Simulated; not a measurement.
**Na, response to strain**

The parent structure is Na in the bcc (W type) structure (space group Im-3m, No. 229; a = 4.199 Å; relaxed with 0.1 eV smearing).

Strains are applied to the cell and any free atomic positions relax.

The values are results of PBE/PAW, no spin-orbit coupling, not measurements.

Notes on the quantities. energy relative to the base: free energy F.

| case | energy relative to the base | pressure | volume per atom |
|---|---|---|---|
| base | 0 meV/atom | 0.0 GPa | 37.02 Å³ |
| isotropic strain −3.00 % | [?] | 0.8 GPa | 33.79 Å³ |
| isotropic strain −2.50 % | +5.4 meV/atom | 0.7 GPa | 34.32 Å³ |
| isotropic strain −2.00 % | +3.4 meV/atom | 0.5 GPa | 34.85 Å³ |
| isotropic strain −1.50 % | +1.9 meV/atom | 0.4 GPa | 35.38 Å³ |
| isotropic strain +0.50 % | +0.2 meV/atom | -0.1 GPa | 37.58 Å³ |
| isotropic strain +1.00 % | +0.8 meV/atom | -0.2 GPa | 38.15 Å³ |
| isotropic strain +1.50 % | +1.7 meV/atom | -0.3 GPa | 38.72 Å³ |
| isotropic strain +2.50 % | [?] | -0.5 GPa | 39.87 Å³ |
| isotropic strain +3.00 % | +6.7 meV/atom | [?] | 40.46 Å³ |

Q: Complete the table.

A: 
- isotropic strain −3.00 %, energy relative to the base: +7.8 meV/atom
- isotropic strain +2.50 %, energy relative to the base: +4.7 meV/atom
- isotropic strain +3.00 %, pressure: -0.6 GPa

Whether these cells are dynamically stable was not tested.
